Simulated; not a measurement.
Base system: InSe (space group R3m, No. 160; a = 4.0369 Å, c = 24.9026 Å (hexagonal axes); layered, stacked along the Cartesian z axis).

All numbers come from PBE-D3(BJ), no spin-orbit coupling, earlier PAW set.

Base values:

```
Property              Result
-------------------  -------
Lattice parameter a  4.037 Å
c/a ratio              6.169
```

Now apply this change: a hydrostatic pressure of 3 GPa.

Task: Predict the new lattice parameter a and c/a ratio.

Result: The lattice parameter a shrinks by 0.089 Å to 3.948 Å; the c/a ratio falls by 0.100 to 6.069.

Load acts through the strain it causes; cell and atoms are relaxed under it. No phonon test of stability was made.
